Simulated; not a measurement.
## A computed series for PbS: response to strain

Base system: PbS (space group Cmcm, No. 63; a cell from a computed database, its experimental status unchecked; a molecular crystal).

```
CELL_PARAMETERS angstrom
      2.05567    -5.81315     0.00000
      2.05567     5.81315     0.00000
      0.00000     0.00000     4.26915
ATOMIC_POSITIONS crystal
  Pb 0.87316 0.12684 0.75000
  Pb 0.12684 0.87316 0.25000
  S  0.64055 0.35945 0.75000
  S  0.35945 0.64055 0.25000
```

Cartesian axes are those of the cell as printed.

Strains are applied to the cell and any free atomic positions relax; under biaxial strain the out-of-plane vector relaxes too; under stress the whole cell relaxes.

All numbers come from DFT with PBE-D3(BJ), PAW potentials and a 420 eV plane-wave cutoff, no SOC, earlier PAW set.

Notes on the quantities. pressure: mean of the normal stresses, compression positive.

```tsv
change	width of the top valence band	shortest interatomic distance	band gap	gap character	pressure
base	2.14 eV	2.704 Å	1.06 eV	indirect, k = (0.444, -0.444, 3/8) in the run's primitive reciprocal basis → Σ₀–Γ (27 % along)	0.00 GPa
biaxial strain −1.30 %, plane normal [001], relaxed out of plane	2.20 eV	2.702 Å	0.93 eV	indirect, k = (0, 0.444, 3/8) in the run's primitive reciprocal basis → Σ₀–Γ (27 % along)	0.49 GPa
biaxial strain −0.77 %, plane normal [001], relaxed out of plane	2.18 eV	2.703 Å	0.99 eV	indirect, k = (0, 0.444, 3/8) in the run's primitive reciprocal basis → Σ₀–Γ (27 % along)	0.29 GPa
isotropic strain −1.83 %	2.36 eV	2.700 Å	0.91 eV	indirect, k = (0.444, -0.444, 3/8) in the run's primitive reciprocal basis → Y–C₀ (38 % along)	2.84 GPa
isotropic strain −1.00 %	2.26 eV	2.703 Å	1.00 eV	indirect, k = (0.444, -0.444, 3/8) in the run's primitive reciprocal basis → Y–C₀ (38 % along)	1.44 GPa
isotropic strain +0.43 %	2.09 eV	2.705 Å	1.08 eV	indirect, k = (0.444, -0.444, 3/8) in the run's primitive reciprocal basis → Σ₀–Γ (27 % along)	-0.54 GPa
isotropic strain +1.31 %	1.99 eV	2.703 Å	1.12 eV	indirect, T–Y (22 % along) → Σ₀–Γ (27 % along)	-1.52 GPa
isotropic strain +3.71 %	1.72 eV	2.691 Å	1.26 eV	indirect, T–Y (22 % along) → k = (0.222, 0.222, 0) in the run's primitive reciprocal basis	-3.02 GPa
isotropic strain +5.40 %	1.55 eV	2.686 Å	1.33 eV	indirect, T–Y (25 % along) → k = (0.222, 0.222, 0) in the run's primitive reciprocal basis	-2.17 GPa
uniaxial stress, 2 GPa compression along z	2.13 eV	2.702 Å	0.98 eV	indirect, Σ₀–Γ (27 % along) → k = (0.444, 0.444, 0) in the run's primitive reciprocal basis	–
```

Spin-orbit coupling, missing from the scalar runs, can matter with Pb. Beyond what the load breaks, stability against distortions was not tested. The program warned that a D3 coordination switch lies within reach, so dispersion energies are less smooth here. This is not the structure that PbS has at room temperature and ambient pressure.
